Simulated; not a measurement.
A structure of MgI2 on MgI2 (MgI2 octahedral (1T); facing atoms over hollows or bridges) off equilibrium:

```
CELL_PARAMETERS angstrom
      4.13330     0.00000     0.00000
     -2.06665     3.57955     0.00000
      0.00000     0.00000    28.10000
ATOMIC_POSITIONS crystal
  I  0.66667 0.33333 0.32028
  Mg 0.00000 0.00000 0.38078
  I  0.33333 0.66667 0.44128
  I  0.16667 0.50000 0.55872
  Mg 0.50000 0.16667 0.61922
  I  0.83333 0.83333 0.67972
```

All values below come from PBE+D3(BJ) (plane waves to 420 eV, PAW). Spin–orbit coupling is left out. Its k-point mesh 9×9×1, Fermi–Dirac width 0.01 eV. A dipole correction is on.

**Question.** What forces act on the atoms (eV/Å, in the order given)?

**Answer.** 
```
atom      Fx      Fy      Fz
----  ------  ------  ------
I1     0.002   0.007   0.099
Mg2   -0.008  -0.008  -0.065
I3     0.120   0.196  -0.866
I4    -0.120  -0.196   0.866
Mg5    0.008   0.008   0.065
I6    -0.002  -0.007  -0.099
```
